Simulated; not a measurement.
CoO: response to strain

Start from CoO in the zinc blende structure (space group F-43m, No. 216; a = 4.3718 Å; ferromagnetic; a cell from a computed database, its experimental status unchecked; relaxed with 0.1 eV smearing). Axes: x, y, z lie along the cube axes.

Strains are applied to the cell and any free atomic positions relax; under biaxial strain the out-of-plane vector relaxes too; under stress the whole cell relaxes.

All numbers come from PBEsol, spin-orbit coupling left out.

Notes on the quantities. energy relative to the base: free energy F.

| variant | energy relative to the base | largest site moment | volume per atom |
|---|---|---|---|
| base | 0 meV/atom | 1.73 μB | 10.44 Å³ |
| biaxial strain −1.27 %, plane normal [111], relaxed out of plane | +1.4 meV/atom | 1.65 μB | 10.32 Å³ |
| isotropic strain −0.47 % | +0.6 meV/atom | 1.62 μB | 10.30 Å³ |
| uniaxial strain ε_xx = −0.76 % | +0.2 meV/atom | 1.67 μB | 10.37 Å³ |
| uniaxial strain ε_zz = +5.81 % | +8.5 meV/atom | 2.12 μB | 11.05 Å³ |
| uniaxial stress, 1 GPa compression along z | +1.3 meV/atom | 1.87 μB | 10.48 Å³ |
| uniaxial stress, 8 GPa tension along x | +8.7 meV/atom | 2.03 μB | 10.30 Å³ |

Stability under load was not tested beyond the relaxation. No Hubbard U is applied and the magnetic state is the run's own (CoO ferromagnetic); small cells can't hold the antiferromagnetic order that many such compounds have, so gaps and moments can be off. The base started in R3m and relaxed to F-43m at this level. The moment and volume depend strongly on the smearing: at 0.05 eV (18×18×18 k-mesh, against 23×23×23 here) the unstrained cell relaxes to a = 4.351 Å with 1.54 μB on Co, a shift as large as those from the small strains. Under uniaxial stress, 8 GPa tension along x the cell changed shape so far that it is another structure.
